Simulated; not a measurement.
Start of a relaxation of hcp Ti (0 0 1) on hexagonal (lonsdaleite) Ge (1 0 0) (film strained to the substrate, started from cuts of the bulks and a machine-learned relaxation; slabs Ge32 and Ti28, which can lie off the formulas), prepared with a machine-learned potential:

```yaml
crystal:
  lattice:
    - [7.82528, 0.00000, -0.05065]
    - [-4.21377, 6.94204, 0.44500]
    - [0.64935, 1.31005, 21.02227]
  atoms:
    - { symbol: Ge, position: [0.12974, 0.93548, 0.11337] }
    - { symbol: Ge, position: [0.85791, 0.41367, 0.08529] }
    - { symbol: Ge, position: [0.01140, 0.19169, 0.09728] }
    - { symbol: Ge, position: [0.10167, 0.78869, 0.00114] }
    - { symbol: Ge, position: [0.51333, 0.15672, 0.05256] }
    - { symbol: Ge, position: [0.80906, 0.82993, 0.01672] }
    - { symbol: Ge, position: [0.46428, 0.48303, 0.05924] }
    - { symbol: Ge, position: [0.47401, 0.81643, 0.04711] }
    - { symbol: Ge, position: [0.90465, 0.32782, 0.24949] }
    - { symbol: Ge, position: [0.91150, 0.83438, 0.24914] }
    - { symbol: Ge, position: [0.80965, 0.54381, 0.18825] }
    - { symbol: Ge, position: [0.77969, 0.02754, 0.19540] }
    - { symbol: Ge, position: [0.43656, 0.37731, 0.18290] }
    - { symbol: Ge, position: [0.41273, 0.84527, 0.17416] }
    - { symbol: Ge, position: [0.27664, 0.52237, 0.24109] }
    - { symbol: Ge, position: [0.29182, 0.03678, 0.23746] }
    - { symbol: Ge, position: [0.80953, 0.48620, 0.41452] }
    - { symbol: Ge, position: [0.87102, 0.00747, 0.42569] }
    - { symbol: Ge, position: [0.73435, 0.72552, 0.35997] }
    - { symbol: Ge, position: [0.73246, 0.20121, 0.35837] }
    - { symbol: Ge, position: [0.36349, 0.54421, 0.35617] }
    - { symbol: Ge, position: [0.35360, 0.02793, 0.35348] }
    - { symbol: Ge, position: [0.19798, 0.67850, 0.41875] }
    - { symbol: Ge, position: [0.24407, 0.21568, 0.41799] }
    - { symbol: Ge, position: [0.13149, 0.98679, 0.57387] }
    - { symbol: Ge, position: [0.98910, 0.49853, 0.65716] }
    - { symbol: Ge, position: [0.88678, 0.30551, 0.55851] }
    - { symbol: Ge, position: [0.84799, 0.67810, 0.53335] }
    - { symbol: Ge, position: [0.51993, 0.93301, 0.47035] }
    - { symbol: Ge, position: [0.49677, 0.31356, 0.49922] }
    - { symbol: Ge, position: [0.48903, 0.01307, 0.58734] }
    - { symbol: Ge, position: [0.45658, 0.57157, 0.55160] }
    - { symbol: Ti, position: [0.77244, 0.94644, 0.55188] }
    - { symbol: Ti, position: [0.30453, 0.02557, 0.68565] }
    - { symbol: Ti, position: [0.83632, 0.75126, 0.66648] }
    - { symbol: Ti, position: [0.18743, 0.68099, 0.54285] }
    - { symbol: Ti, position: [0.73316, 0.07924, 0.68172] }
    - { symbol: Ti, position: [0.15192, 0.27736, 0.62613] }
    - { symbol: Ti, position: [0.60375, 0.37850, 0.61774] }
    - { symbol: Ti, position: [0.40193, 0.68521, 0.65959] }
    - { symbol: Ti, position: [0.01743, 0.01332, 0.76249] }
    - { symbol: Ti, position: [0.69865, 0.34456, 0.75011] }
    - { symbol: Ti, position: [0.07663, 0.68963, 0.76268] }
    - { symbol: Ti, position: [0.38083, 0.01975, 0.80832] }
    - { symbol: Ti, position: [0.06447, 0.35324, 0.76330] }
    - { symbol: Ti, position: [0.40942, 0.38743, 0.73775] }
    - { symbol: Ti, position: [0.73230, 0.02147, 0.84116] }
    - { symbol: Ti, position: [0.43629, 0.32166, 0.87097] }
    - { symbol: Ti, position: [0.14955, 0.68151, 0.88787] }
    - { symbol: Ti, position: [0.44144, 0.70684, 0.79111] }
    - { symbol: Ti, position: [0.80327, 0.35400, 0.87074] }
    - { symbol: Ti, position: [0.13816, 0.34703, 0.88656] }
    - { symbol: Ti, position: [0.75057, 0.65931, 0.82560] }
    - { symbol: Ti, position: [0.52460, 0.68109, 0.93136] }
    - { symbol: Ti, position: [0.01415, 0.94761, 0.89912] }
    - { symbol: Ti, position: [0.73915, 0.48979, 0.97524] }
    - { symbol: Ti, position: [0.16354, 0.50555, 0.01005] }
    - { symbol: Ti, position: [0.45077, 0.01224, 0.93896] }
    - { symbol: Ti, position: [0.81501, 0.14853, 0.99058] }
    - { symbol: Ti, position: [0.22139, 0.17577, 0.00159] }
```

Computed with PBE (plane waves to 420 eV, PAW). No spin–orbit coupling; the runs are not spin-polarised. Its k-point mesh 4×4×1, Fermi–Dirac width 0.05 eV.

Held fixed: cell quantities a, b, gamma; free forces relaxed under 0.04 eV/Å.

**Question.** What does it relax into, and how much energy is released?

**Answer.** The energy falls by 2.148 eV, and the end has space group P1.

```yaml
crystal:
  lattice:
    - [7.82519, -0.00646, 0.06203]
    - [-4.21369, 6.94778, 0.34496]
    - [0.95465, 1.15694, 21.59277]
  atoms:
    - { symbol: Ge, position: [0.15380, 0.96913, 0.10676] }
    - { symbol: Ge, position: [0.85297, 0.44765, 0.08617] }
    - { symbol: Ge, position: [0.98594, 0.19090, 0.08679] }
    - { symbol: Ge, position: [0.06358, 0.79139, 0.00432] }
    - { symbol: Ge, position: [0.51382, 0.18716, 0.05552] }
    - { symbol: Ge, position: [0.77287, 0.83641, 0.99961] }
    - { symbol: Ge, position: [0.43250, 0.48297, 0.06842] }
    - { symbol: Ge, position: [0.45673, 0.82435, 0.05794] }
    - { symbol: Ge, position: [0.91375, 0.33543, 0.25029] }
    - { symbol: Ge, position: [0.92133, 0.83802, 0.24176] }
    - { symbol: Ge, position: [0.78610, 0.52218, 0.19503] }
    - { symbol: Ge, position: [0.81074, 0.04864, 0.19252] }
    - { symbol: Ge, position: [0.42092, 0.36766, 0.18689] }
    - { symbol: Ge, position: [0.44140, 0.86096, 0.17887] }
    - { symbol: Ge, position: [0.28803, 0.53952, 0.24405] }
    - { symbol: Ge, position: [0.29604, 0.02799, 0.23810] }
    - { symbol: Ge, position: [0.83069, 0.52779, 0.40596] }
    - { symbol: Ge, position: [0.87804, 0.02622, 0.42440] }
    - { symbol: Ge, position: [0.75839, 0.75930, 0.35141] }
    - { symbol: Ge, position: [0.75814, 0.22244, 0.35936] }
    - { symbol: Ge, position: [0.38307, 0.57029, 0.35347] }
    - { symbol: Ge, position: [0.37688, 0.03509, 0.35138] }
    - { symbol: Ge, position: [0.21102, 0.70103, 0.42061] }
    - { symbol: Ge, position: [0.26649, 0.23810, 0.40459] }
    - { symbol: Ge, position: [0.14242, 0.96678, 0.58065] }
    - { symbol: Ge, position: [0.98452, 0.47866, 0.66193] }
    - { symbol: Ge, position: [0.90765, 0.27089, 0.55957] }
    - { symbol: Ge, position: [0.88881, 0.67938, 0.52197] }
    - { symbol: Ge, position: [0.51913, 0.98821, 0.47874] }
    - { symbol: Ge, position: [0.51495, 0.30516, 0.48673] }
    - { symbol: Ge, position: [0.51453, 0.98730, 0.59829] }
    - { symbol: Ge, position: [0.44490, 0.52944, 0.55485] }
    - { symbol: Ti, position: [0.76096, 0.90045, 0.54974] }
    - { symbol: Ti, position: [0.31188, 0.99322, 0.68996] }
    - { symbol: Ti, position: [0.82941, 0.73132, 0.67667] }
    - { symbol: Ti, position: [0.20086, 0.66304, 0.55357] }
    - { symbol: Ti, position: [0.73076, 0.03498, 0.69182] }
    - { symbol: Ti, position: [0.14202, 0.23309, 0.64035] }
    - { symbol: Ti, position: [0.61632, 0.36357, 0.61520] }
    - { symbol: Ti, position: [0.39499, 0.64837, 0.66299] }
    - { symbol: Ti, position: [0.02214, 0.00593, 0.76228] }
    - { symbol: Ti, position: [0.69028, 0.31466, 0.75154] }
    - { symbol: Ti, position: [0.05685, 0.67055, 0.77041] }
    - { symbol: Ti, position: [0.36093, 0.99738, 0.81655] }
    - { symbol: Ti, position: [0.08342, 0.35668, 0.76100] }
    - { symbol: Ti, position: [0.42089, 0.37166, 0.72909] }
    - { symbol: Ti, position: [0.73003, 0.02613, 0.84617] }
    - { symbol: Ti, position: [0.42668, 0.31186, 0.86145] }
    - { symbol: Ti, position: [0.13689, 0.67879, 0.89440] }
    - { symbol: Ti, position: [0.43761, 0.71510, 0.78646] }
    - { symbol: Ti, position: [0.79480, 0.36246, 0.87036] }
    - { symbol: Ti, position: [0.14314, 0.35892, 0.88697] }
    - { symbol: Ti, position: [0.73580, 0.66636, 0.82643] }
    - { symbol: Ti, position: [0.48764, 0.68932, 0.92164] }
    - { symbol: Ti, position: [0.02277, 0.95610, 0.89491] }
    - { symbol: Ti, position: [0.69404, 0.48798, 0.97036] }
    - { symbol: Ti, position: [0.15389, 0.52077, 0.00767] }
    - { symbol: Ti, position: [0.42482, 0.01906, 0.94803] }
    - { symbol: Ti, position: [0.81151, 0.16678, 0.97824] }
    - { symbol: Ti, position: [0.21649, 0.20171, 0.99332] }
```
